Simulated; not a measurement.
(Mg,Zn)Te: MgZnTe2

A 16-atom cell of (Mg,Zn)Te started in the wurtzite structure, site fractions Mg 0.500, Zn 0.500, short-range order -0.17 among the nearest mixed sites (0 is random, a negative value favours unlike neighbours), space group P1 at the end.

Methods: PBE (plane waves to 420 eV, PAW); PBE with spin-orbit coupling (plane waves to 420 eV, PAW); HSE06 (plane waves to 420 eV, PAW). Geometries and values that name no level are of the first. Values not marked SOC have no spin–orbit coupling. Its k-point mesh 5×5×4, Fermi–Dirac width 0.01 eV. HSE06 ran on meshes of its own (3×3×3); its edges and gaps are taken over the mesh and over extra points off it, mostly where PBE has its edges.

- volume per atom = 31.97 Å³
- Te–Zn bonds (within 1.22 times the sum of covalent radii) = 2.698 Å on average, from 2.670 to 2.721 (16)
- Mg–Te bonds (within 1.22 times the sum of covalent radii) = 2.802 Å on average, from 2.780 to 2.831 (16)
- PBE gap over the mesh and listed points off it = 1.50 eV
- HSE06 gap (3×3×3 mesh) = 2.41 eV
- PBE+SOC gap over the mesh and listed points off it = 1.24 eV

```yaml
crystal:
  lattice:
    - [-4.47620, 0.00713, -7.33661]
    - [4.48300, -0.00551, -7.34075]
    - [4.49055, -7.78733, -0.00122]
  atoms:
    - { symbol: Zn, position: [0.91786, 0.57929, 0.33682] }
    - { symbol: Mg, position: [0.41682, 0.08175, 0.33675] }
    - { symbol: Mg, position: [0.91303, 0.58471, 0.83134] }
    - { symbol: Zn, position: [0.41388, 0.08256, 0.82767] }
    - { symbol: Mg, position: [0.82858, 0.16261, 0.16652] }
    - { symbol: Mg, position: [0.33470, 0.66894, 0.16641] }
    - { symbol: Zn, position: [0.83474, 0.16840, 0.66731] }
    - { symbol: Zn, position: [0.32991, 0.66189, 0.66703] }
    - { symbol: Te, position: [0.73869, 0.39138, 0.34390] }
    - { symbol: Te, position: [0.23027, 0.88795, 0.34535] }
    - { symbol: Te, position: [0.71884, 0.39661, 0.82482] }
    - { symbol: Te, position: [0.22609, 0.90064, 0.82162] }
    - { symbol: Te, position: [0.13801, 0.48288, 0.17038] }
    - { symbol: Te, position: [0.64106, 0.96695, 0.15981] }
    - { symbol: Te, position: [0.15042, 0.47423, 0.66292] }
    - { symbol: Te, position: [0.64711, 0.98921, 0.67135] }
```
